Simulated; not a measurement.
## Mg2Si, response to strain

Base system: Mg2Si (space group Fm-3m, No. 225; a = 6.338 Å). Axes: x, y, z lie along the cube axes.

Strains are applied to the cell and any free atomic positions relax; under biaxial strain the out-of-plane vector relaxes too.

Method: r2SCAN (PAW; 500 eV plane waves; no SOC).

Candidates:
(a) biaxial strain −1.08 %, plane normal [111], relaxed out of plane
(b) isotropic strain −0.74 %
(c) biaxial strain +2.41 %, plane normal [001], relaxed out of plane

Before the change:

Band gap: 0.45 eV

Question: Order them by band gap, highest first.

Answer: (b) isotropic strain −0.74 % (0.42 eV), (a) biaxial strain −1.08 %, plane normal [111], relaxed out of plane (0.38 eV), (c) biaxial strain +2.41 %, plane normal [001], relaxed out of plane (0.30 eV)

Whether these cells are dynamically stable was not tested.
